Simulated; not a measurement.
## Pt, response to strain

Base system: Pt in the fcc (Cu type) structure (space group Fm-3m, No. 225; a = 3.972 Å; relaxed with 0.1 eV smearing). Axes: x, y, z lie along the cube axes.

Strains are applied to the cell and any free atomic positions relax; under biaxial strain the out-of-plane vector relaxes too; under stress the whole cell relaxes.

All numbers come from Kohn–Sham DFT with the PBE functional, run with PAW and 420 eV plane waves, without spin-orbit coupling.

Notes on the quantities. pressure: mean of the normal stresses, compression positive; energy relative to the base: free energy F.

| change | pressure | space group | energy relative to the base | volume per atom |
|---|---|---|---|---|
| base | 0.0 GPa | Fm-3m (No. 225) | 0 meV/atom | 15.67 Å³ |
| biaxial strain −3.17 %, plane normal [001], relaxed out of plane | ___ | I4/mmm (No. 139) | ___ | ___ |
| biaxial strain −0.31 %, plane normal [001], relaxed out of plane | 0.5 GPa | I4/mmm (No. 139) | +0.2 meV/atom | 15.64 Å³ |
| biaxial strain −0.17 %, plane normal [110], relaxed out of plane | 0.3 GPa | Immm (No. 71) | +0.1 meV/atom | 15.65 Å³ |
| biaxial strain +4.02 %, plane normal [110], relaxed out of plane | -8.6 GPa | Immm (No. 71) | +51 meV/atom | 16.39 Å³ |
| biaxial strain +0.45 %, plane normal [111], relaxed out of plane | -0.9 GPa | R-3m (No. 166) | +0.6 meV/atom | 15.73 Å³ |
| biaxial strain +1.32 %, plane normal [111], relaxed out of plane | -2.5 GPa | R-3m (No. 166) | +5.0 meV/atom | 15.85 Å³ |
| isotropic strain −3.60 % | 36.5 GPa | Fm-3m (No. 225) | +165 meV/atom | 14.04 Å³ |
| uniaxial strain ε_xx = −3.09 % | 8.5 GPa | I4/mmm (No. 139) | +15 meV/atom | 15.18 Å³ |
| uniaxial stress, 1 GPa tension along x | – | I4/mmm (No. 139) | +0.4 meV/atom | 15.69 Å³ |

**Question.** Complete the table.

**Answer.** 
- biaxial strain −3.17 %, plane normal [001], relaxed out of plane, pressure: 6.1 GPa
- biaxial strain −3.17 %, plane normal [001], relaxed out of plane, energy relative to the base: +26 meV/atom
- biaxial strain −3.17 %, plane normal [001], relaxed out of plane, volume per atom: 15.35 Å³

A biaxial case was relaxed in a doubled cell and then solved in the primitive one. Stability under load was not tested beyond the relaxation. All final runs are without spin polarisation. Pt lies near a magnetic instability that expansion can trigger; it was not tested.
